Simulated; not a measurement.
# Response to strain in HfB2

Start from HfB₂ (space group P6/mmm, No. 191; a = 3.146 Å, c = 3.486 Å; relaxed with 0.1 eV smearing). Axes: x lies along a and z along c of the hexagonal cell.

Strains are applied to the cell and any free atomic positions relax; under biaxial strain the out-of-plane vector relaxes too.

Calculations: PBE (PAW, spin-orbit coupling left out).

| biaxial strain, plane normal [001], relaxed out of plane (%) | out-of-plane strain (%) |
|---|---|
| 0 | 0.00 |
| 0.5 | -0.27 |
| 1 | -0.54 |
| 1.5 | ? |
| 2 | -1.08 |
| 2.5 | -1.35 |
| 3 | -1.62 |

### Question
Fit ε⊥ = −νε + γε² (strains in %) to the rows shown and predict the withheld row.

### Answer
Least squares on the printed values gives ν = 0.54 (the biaxial Poisson response) and γ = 0.000 (largest residual 0.00 %); this predicts -0.81 %, and the run gives -0.81 %, in agreement.

No phonon test of stability was made. The final runs are not spin-polarised.
